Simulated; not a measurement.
The reference is C in the diamond structure (space group Fd-3m, No. 227; a = 3.572 Å). Axes: x, y, z lie along the cube axes.

Computed with DFT with PBE, PAW potentials and a 420 eV plane-wave cutoff, no spin-orbit coupling.

Before the change:

The valley order is a point along ⟨100⟩, about 1.2 Å⁻¹ from Γ 4.13 eV.

Perturbation: uniaxial stress, 8 GPa compression along x, with the cell and atoms free to relax against it.

Problem. What happens to the energy relative to the base, valley order and mean lateral Poisson ratio?

Solution. The energy grows by 1.1 meV/atom; the valley order (the lowest conduction-band minima on the path, energy above the VBM, named in the base's zone) goes from a point along ⟨100⟩, about 1.2 Å⁻¹ from Γ 4.13 eV to a point along [100], about 1.2 Å⁻¹ from Γ 3.92 eV; a point along [001], about 1.3 Å⁻¹ from Γ 4.13 eV; the mean lateral Poisson ratio amounts to 0.11.

The levels and masses belong to the bands next to the band gap. Load acts through the strain it causes; cell and atoms are relaxed under it. Stability under load was not tested beyond the relaxation.
